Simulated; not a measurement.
Adsorption energy and surface dipole of H on the (100) surface of silicon (p(2x2) alternately buckled dimers; a constructed slab, bottom: dihydride, held), one in a cell of 60 Å², started at the site 'bridge Si-Si (span 3.9 Å)', worked from the runs' numbers; total energies count from the potentials' own zero.

The numbers are results of PBE (plane waves to 420 eV, PAW), not measurements.

Slab: 41 atoms, 10.6 Å thick at the start with caps and adatoms under the adsorbate (thin: gaps and levels are the slab's own); k 3x3x1, smearing 0.01 eV, dipole-corrected; 20 atoms held, the rest relaxed; no symmetry held; spin-polarised, ending with about 0.3 μB a cell, a value that depends on the mesh; orders that need a larger cell were not tried, no spin-orbit, no U, no dispersion correction. The slab shows no gap over 0.04 eV on its mesh. At the end it is bonded to Si. In PBE it is, or lies within 0.03 eV of, the lowest of the starts that converged.

```json
[
 {"quantity": "slab with the adsorbate", "value": "-20482.953 eV"},
 {"quantity": "clean slab, same cell and mesh", "value": "-20466.367 eV"},
 {"quantity": "reference, ½ H2(g)", "value": "-15.872 eV"},
 {"quantity": "area of the cell", "value": "59.84 Å²"},
 {"quantity": "change of the step from the bottom to the top vacuum level", "value": "-0.168 eV"}
]
```

Question: What is the adsorption energy against this reference?

Answer: E(slab + adsorbate) − E(slab) − E(reference) = -0.71 eV, so in this state the adsorbate is more stable than in the reference, at a coverage of 1.67 a nm².

Question: What dipole does adsorption add to the slab along the outward normal (Helmholtz relation, ε₀ = 0.005526 e/(V·Å))?

Answer: p = −ε₀·A·ΔV = 0.056 e·Å = 0.27 D; its positive end points to the vacuum, which lowers the vacuum level.
